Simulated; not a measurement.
## Point defect Mg on the Ga site + 1 H in metastable zinc-blende GaN

Calculation: PBE, PAW (plane waves to 420 eV). Cell: 64 sites, 2×2×2; final energies on a 2×2×2 shifted mesh. Sites at the start: the Ga site; H antibonding at the neighbour. Charged cells carry a point-charge image correction with potential alignment at far atoms. Dielectric constants: PBE linear response of the host. Host gap at this level: 1.54 eV. Finite-size and sampling errors can reach tenths of an eV here. The semilocal functional narrows the gap, so deep levels can fall outside it. Spin–orbit coupling is left out. Each state is the lowest found from its start.

```json
[
 {"charge": "+1*", "moment (μB)": "1.0", "largest move off a lattice site (Å)": "0.27"},
 {"charge": "0", "moment (μB)": "not spin-polarised", "largest move off a lattice site (Å)": "0.27"}
]
```

* At this level the carrier isn't localised at the defect: at charge +1 holes occupy the valence band. Such a state is shallow or no state of the defect, and this cell gives it no level.

No other site or start that was run ended lower by more than 0.1 eV.

Flagged in the runs: a doubtful potential alignment, a strain field that reaches the edge of the cell.
